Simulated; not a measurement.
## DMZ on different surfaces

Computed with PBE-D3(BJ) (plane waves to 420 eV, PAW). Barriers come from a climbing-image nudged elastic band between relaxed ends, or a saddle search from its top (force threshold 0.05 eV/Å), without zero-point or thermal terms. Cells are small and meshes coarse, so shifts of a tenth of an eV or more with better settings are possible. Spin is allowed only where an open shell was expected (on metallic slabs mostly not); no spin-orbit coupling or Hubbard U; saddle order mostly unchecked; each end was relaxed from one prepared geometry.

```
surface                                                                                                                                                                                                                                              step  adsorption (eV)  reaction energy (eV)  barrier (eV)
--------------------------  -----------------------------------------------------------------------------------------------------------------------------------------------------------------------------------------------------------------------------  ---------------  --------------------  ------------
Si(100)-2x1:H with two SH   the surface fragment of DMZ exchanges a second ligand with a neighbouring S-H group, starting from the surface left by an earlier step (DMZ exchanges a ligand with a surface S-H group and alkane forms), after CH4 has left                -                 -1.00          0.94
Si(100)-2x1:H with two NH2  the surface fragment of DMZ exchanges a second ligand with a neighbouring N-H group, starting from the surface left by an earlier step (DMZ exchanges a ligand with a surface N-H group and alkane forms), after CH4 has left                -                 -0.09          1.43
Si(100)-2x1:H with two OH   the surface fragment of DMZ exchanges a second ligand with a neighbouring O-H group, starting from the surface left by an earlier step (DMZ exchanges a ligand with a surface O-H group and alkane forms), after CH4 has left                -                 -0.22             ?
```

Q: Some entries are withheld; supply them.

A: 
- Si(100)-2x1:H with two OH, barrier (eV): 1.16

Here DMZ is dimethylzinc.
